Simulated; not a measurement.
Take WSe$_{2}$ in the 2H-MoS2 type structure (space group P6_3/mmc, No. 194; a = 3.230 Å, c = 12.411 Å; layered, stacked along the Cartesian z axis) as the base.

Structures relaxed with PBEsol-D3(BJ) (plane waves to 420 eV, PAW, scalar-relativistic without spin-orbit coupling), earlier PAW set.

Base:

Simulated powder pattern, Co Kα, λ = 1.79026 Å (kinematic, ideal powder, no thermal factors, no anomalous dispersion; the 10 strongest lines at most, above 2 %, up to 2θ = 90°):

```
2θ (°)  I/Imax (%)    hkl
------  ----------  -----
16.59           68  (002)
37.32           34  (100)
38.29          9.8  (101)
41.09           12  (102)
45.44          100  (103)
57.65           33  (105)
67.31           25  (110)
69.87           11  (112)
84.99           18  (203)
89.36           14  (116)
```

Now apply this change: every Se is replaced by Pt; the structure is relaxed again.

Question: Predict the new powder pattern.

Answer: 
Simulated powder pattern, Co Kα, λ = 1.79026 Å (kinematic, ideal powder, no thermal factors, no anomalous dispersion; the 10 strongest lines at most, above 2 %, up to 2θ = 90°):

```csv
2θ (°),I/Imax (%),hkl
43.64,25,(100)
47.70,25,(006)
50.07,100,(103)
66.63,14,(106)
80.16,19,(110)
```

The indices refer to each structure's own conventional cell; one index is shown for lines that coincide.

Stability against distortions was not tested. As relaxed here, Pt2W is a hypothetical phase, not in the database extracts checked. The final runs are not spin-polarised. Pt2W changed shape or symmetry markedly on relaxing and may have left the parent's structure type.

The program is a code for electronic structure.
